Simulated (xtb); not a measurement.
xtb 6.7.1, GFN1-xTB: Ca(hfac)(nacnac)(dme), 53 atoms. The geometry is a generated start, not checked to be a minimum at this level.

| Item | Value |
|---|---|
| run flags | --grad |
| method | GFN1-xTB |
| --acc | 1 (default) |
| --etemp (K) | 300 (default) |
| basis functions | 170 |
| valence electrons | 166 |

One run each on 1 thread. Values of broydamp tried: 0.02, 0.05, 0.1, 0.2, 0.4 (default), 0.6, 0.8, 1.

How does the count of SCC iterations change with broydamp, and where is it least?

Fewest SCC iterations, within one of each other: 0.4 (default) with 12, 0.6 with 13. The count rises to 22 at 0.02. All converge to one solution.

```
broydamp       SCC iterations            end
-------------  --------------  -------------
0.02                       22  same solution
0.05                       21  same solution
0.1                        17  same solution
0.2                        14  same solution
0.4 (default)              12  same solution
0.6                        13  same solution
0.8                        19  same solution
1                          21  same solution
```
